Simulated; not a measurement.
Cubic perovskite RbZnF3, treated with PBEsol-D3(BJ) (PAW).

Run with plane-wave cutoff 520 eV, 8×8×8 k mesh, Fermi–Dirac smearing 0.01 eV, scalar-relativistic PAW data made under PBE.

Pressure at four volumes; x = ln(V/13.530 Å³). One pressure is withheld.

```csv
V (Å³/atom),x,P (GPa)
12.718,-0.0619,?
12.988,-0.0409,3.78
13.530,0.0000,0.00
14.341,0.0582,-4.25
```

### Question
Pass a parabola P(x) through the three rows shown, estimate the bulk modulus and its pressure derivative near zero pressure, and predict the withheld pressure.

### Answer
Slopes between the rows: (0.00 − (3.78))/(0.0000 − (-0.0409)) = -92.42 and (-4.25 − (0.00))/(0.0582 − (0.0000)) = -73.02 GPa. Their difference over the span 0.0991 is c = 19.40/0.0991 = 195.8 GPa, so P(x) = 3.78 + (-92.42)(x − (-0.0409)) + 195.8 (x − (-0.0409))(x − (0.0000)). At the middle row B = −dP/dx = −[-92.42 + 195.8 × 0.0409] = 84.4 GPa, and B′ = dB/dP = 2c/B = 4.6. At x = -0.0619 the parabola gives 5.98 GPa; the run gives 6.02 GPa. The Birch–Murnaghan fit to the energies at all volumes has B0 = 83.9 GPa and B′ = 4.8.

The program is a quantum-chemistry and plane-wave code.
